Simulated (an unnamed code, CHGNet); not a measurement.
Voigt–Reuss–Hill shear modulus (GPa) of solids drawn from the class of intermetallic compounds, at two levels: the machine-learned potential CHGNet 0.3.0 (trained on PBE and PBE+U data), and r²SCAN (unnamed code, PAW).

```csv
solid,CHGNet 0.3.0,r²SCAN,shift (%)
CsCl-type CuZn,14.2,41.6,+193
L1₂ (Cu3Au-type) Pt3Ti,35.8,120,+235
CsCl-type RuAl,44.6,118,+165
L1₂ (Cu3Au-type) Al3Sc,12.3,80.3,+553
CsCl-type PdIn,5.79,33.9,+485
fluorite AuAl2,4.55,44.6,+880
L1₀ (CuAu-type) CuAu,17.2,28.7,+67
fluorite PtAl2,12.5,44.4,+255
```

The shifts run from +67 % to +880 %, with a median of +245 %.

Over all 8 rows r²SCAN is the larger in 8.

The unnamed code's runs of these crystals have no spin polarisation.

Spin–orbit coupling is left out, also for the solids with elements from indium on (L1₂ (Cu3Au-type) Pt3Ti, CsCl-type PdIn, fluorite AuAl2, L1₀ (CuAu-type) CuAu, fluorite PtAl2); its size isn't shown.

Each level is taken at its own relaxed cell. The unnamed code's density-functional and Hartree–Fock values are scalar-relativistic unless marked +SOC, with PAW data made under PBE.
